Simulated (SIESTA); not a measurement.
## SIESTA on Sr₃BiN (Pm-3m, 5 atoms in the cell)

The first run did not converge. Several remedies were tried. Method: DFT, LDA PW92, numerical atomic orbitals DZP, PseudoDojo LDA standard norm-conserving potentials (rewritten from UPF to PSML).

Input as run:

```
# files in the folder: Sr.psml Bi.psml N.psml (PseudoDojo LDA standard)
SystemName  Sr3BiN
SystemLabel Sr3BiN

NumberOfAtoms                5
NumberOfSpecies              3
%block ChemicalSpeciesLabel
  1 38 Sr
  2 83 Bi
  3 7 N
%endblock ChemicalSpeciesLabel
LatticeConstant              1.0 Bohr
%block LatticeVectors
     9.843139298    0.000000000    0.000000000
     0.000000000    9.843139298    0.000000000
     0.000000000    0.000000000    9.843139298
%endblock LatticeVectors
AtomicCoordinatesFormat      Ang
%block AtomicCoordinatesAndAtomicSpecies
     2.604382500    2.604382500    0.000000000  1
     0.000000000    2.604382500    2.604382500  1
     2.604382500    0.000000000    2.604382500  1
     0.000000000    0.000000000    0.000000000  2
     2.604382500    2.604382500    2.604382500  3
%endblock AtomicCoordinatesAndAtomicSpecies

XC.functional                LDA
XC.authors                   PW92
PAO.BasisSize                DZP
PAO.EnergyShift              0.005 Ry
MeshCutoff                   400 Ry
%block kgrid.MonkhorstPack
    2   0   0  0.0
    0   2   0  0.0
    0   0   2  0.0
%endblock kgrid.MonkhorstPack
OccupationFunction           FD
ElectronicTemperature        10.0 meV

MaxSCFIterations             150
SCF.Mixer.Method             Broyden
SCF.Mixer.Weight             0.2
SCF.Mixer.History            6
SCF.DM.Tolerance             1.0E-05
Diag.ParallelOverK           true
WriteForces                  true
```

Log, with long lists cut:

```
        iscf     Eharris(eV)        E_KS(eV)     FreeEng(eV)     dDmax    Ef(eV) dHmax(eV)
   scf:    1    -5239.989859    -5288.729777    -5288.729777  3.021508 -5.140193 21.919526
   scf:    2    -5305.589468    -5299.013466    -5299.013466  0.697775 -5.089946  7.455813
   scf:    3    -5299.738492    -5300.358752    -5300.362364  0.146297 -4.731608  2.298310
   scf:    4    -5298.555646    -5299.990896    -5299.990896  0.175458 -5.065905  4.692481
   scf:    5    -5300.728349    -5300.406191    -5300.406191  0.098865 -4.912004  2.549681
   [... 141 lines left out ...]
   scf:  147    -5300.580104    -5300.580112    -5300.583763  0.000208 -4.786190  0.001212
   scf:  148    -5300.580126    -5300.580119    -5300.583763  0.000202 -4.786243  0.001096
   scf:  149    -5300.580106    -5300.580113    -5300.583763  0.000174 -4.786197  0.000886
   scf:  150    -5300.580123    -5300.580118    -5300.583763  0.000137 -4.786233  0.000681
SCF_NOT_CONV: SCF did not converge in maximum number of steps (required).
SCF_NOT_CONV: SCF did not converge in maximum number of steps (required).
Geom step, scf iteration, dDmax, dHmax:    0   150      0.000137     0.000050
Geom step, scf iteration, dDmax, dHmax:    0   150      0.000137     0.000050

ABNORMAL_TERMINATION
ABNORMAL_TERMINATION
Stopping Program from Node:    0
Stopping Program from Node:    0
```

**Question.** Which changes of the SCF settings fix it?

**Answer.** Several do. Of those tried, each of these worked on its own: a lower mixing weight (SCF.Mixer.Weight: 0.2 → 0.1), a longer mixing history (SCF.Mixer.History: 6 → 10), or a higher electronic temperature (ElectronicTemperature: 10 meV → 200 meV). The first two runs also had a higher iteration limit, but didn't need it. Setting SCF.Mix to Hamiltonian changes nothing, since that is SIESTA's default.

```
change                                                                                           ending  iterations  energy (eV/atom)  net moment (μB/atom)
----------------------------------------------------------------------------------------  -------------  ----------  ----------------  --------------------
MaxSCFIterations: 150 → 300; SCF.Mixer.Weight: 0.2 → 0.1                                      converged          27        -1060.1168                     –
MaxSCFIterations: 150 → 300; SCF.Mixer.History: 6 → 10                                        converged          20        -1060.1168                     –
MaxSCFIterations: 150 → 300; SCF.Mixer.History: 6 → 1                                     not converged         300                 –                     –
MaxSCFIterations: 150 → 300; SCF.Mixer.Weight: 0.2 → 0.1; SCF.Mix: default → Hamiltonian      converged          27        -1060.1168                     –
ElectronicTemperature: 10 meV → 200 meV                                                       converged          16        -1060.1392                     –
```

The energies are free energies, with the electronic entropy term. The lower value at 200 meV comes with the broader smearing and doesn't show a more stable state.

The starting cell comes from a database of computed structures (which also holds hypothetical and non-ambient phases and stackings), without a prior relaxation at this level. Its lattice was rescaled by up to half a per cent.
